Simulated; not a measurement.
## How the equilibrium volume per atom of CdS (model structure, started from the litharge type, P4/nmm, No. 129, 4 atoms in the cell) moves with the method

No measured value is used here.

```tsv
level (code)	value (Å³/atom)
PBE	?
PBEsol	26.92
PBE-D3(BJ)	24.08
```

Question: Fill in the missing entries.

Answer: 
- PBE, value (Å³/atom): 36.22

The program's density-functional and Hartree–Fock values are scalar-relativistic unless marked +SOC, with PAW data made under PBE.

A model structure was made by putting elements into a prototype or built by hand; it is no filed structure, need not be a known phase, and can be a saddle point held by its symmetry.
